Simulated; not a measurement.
Refining one setting for the (100) slab of K3AuO (cut from a parent of space group no. 221; 10 atoms in the cell)

```
AuK3O
1.0
    5.24000     0.00000     0.00000
    0.00000     5.24000     0.00000
    0.00000     0.00000    17.86000
K Au O
6 2 2
Cartesian
  2.62000   0.00000   5.00000
  2.62000   2.62000   7.62000
  0.00000   2.62000   5.00000
  2.62000   0.00000  10.24000
  2.62000   2.62000  12.86000
  0.00000   2.62000  10.24000
  0.00000   0.00000   7.62000
  0.00000   0.00000  12.86000
  2.62000   2.62000   5.00000
  2.62000   2.62000  10.24000
```

Computed with PBEsol, default PAW files made with PBE (plane waves).

The starting cell comes from a database of published, mostly measured structures (it also holds non-ambient and calculated ones), without a prior relaxation at this level. The slab is cut from that crystal, and its faces are unrelaxed. Spin-orbit coupling is off. Spin polarisation is off, though cut faces can carry moments; a gap of a slab can lie between surface states. The two faces of this cut differ, and no dipole correction was used.

Held fixed: kpoints.mp_grid.grid = 5 5 1; hamiltonian.xc = pbesol; hamiltonian.pseudopotentials = {kind: paw} (the program's default PAW files); scf.occupations.method = cold; scf.occupations.width = 0.1 eV.

ΔF is the free energy per atom less that of the last row (840 eV).

```json
[
 {"basis.ecutwfc": "170 eV", "ΔF (meV/atom)": "9527.3", "largest force (eV/Å)": "0.611", "gap on the mesh (eV)": "0.768", "plane waves": "2477", "iterations": "16"},
 {"basis.ecutwfc": "210 eV", "ΔF (meV/atom)": "2693.1", "largest force (eV/Å)": "0.276", "gap on the mesh (eV)": "0.601", "plane waves": "3387", "iterations": "15"},
 {"basis.ecutwfc": "250 eV", "ΔF (meV/atom)": "700.1", "largest force (eV/Å)": "0.345", "gap on the mesh (eV)": "0.636", "plane waves": "4423", "iterations": "12"},
 {"basis.ecutwfc": "295 eV", "ΔF (meV/atom)": "147.3", "largest force (eV/Å)": "0.333", "gap on the mesh (eV)": "0.623", "plane waves": "5659", "iterations": "11"},
 {"basis.ecutwfc": "335 eV", "ΔF (meV/atom)": "35.8", "largest force (eV/Å)": "0.333", "gap on the mesh (eV)": "0.614", "plane waves": "6805", "iterations": "11"},
 {"basis.ecutwfc": "380 eV", "ΔF (meV/atom)": "7.2", "largest force (eV/Å)": "0.328", "gap on the mesh (eV)": "0.615", "plane waves": "8277", "iterations": "11"},
 {"basis.ecutwfc": "420 eV", "ΔF (meV/atom)": "1.62", "largest force (eV/Å)": "0.329", "gap on the mesh (eV)": "0.615", "plane waves": "9619", "iterations": "11"},
 {"basis.ecutwfc": "485 eV", "ΔF (meV/atom)": "0.24", "largest force (eV/Å)": "0.329", "gap on the mesh (eV)": "0.615", "plane waves": "11893", "iterations": "11"},
 {"basis.ecutwfc": "545 eV", "ΔF (meV/atom)": "0.18", "largest force (eV/Å)": "0.329", "gap on the mesh (eV)": "0.615", "plane waves": "14131", "iterations": "11"},
 {"basis.ecutwfc": "630 eV", "ΔF (meV/atom)": "0.10", "largest force (eV/Å)": "0.329", "gap on the mesh (eV)": "0.615", "plane waves": "17645", "iterations": "11"},
 {"basis.ecutwfc": "735 eV", "ΔF (meV/atom)": "0.06", "largest force (eV/Å)": "0.329", "gap on the mesh (eV)": "0.615", "plane waves": "22179", "iterations": "11"},
 {"basis.ecutwfc": "840 eV", "ΔF (meV/atom)": "0.00", "largest force (eV/Å)": "0.329", "gap on the mesh (eV)": "0.615", "plane waves": "27189", "iterations": "11"}
]
```

Largest force within 0.01 eV/Å of the last row: from basis.ecutwfc = 295 eV on; the one before it is off by 0.017 eV/Å. The value it settles on is 0.329 eV/Å at this level of theory and with the other settings as held.

Energy within 1 meV/atom of the last row: from basis.ecutwfc = 485 eV on; the one before it is off by 1.6 meV/atom.

The gap is read on the k-point mesh of the run and can differ from the gap over the whole zone at this level.

Keys are those of the program.
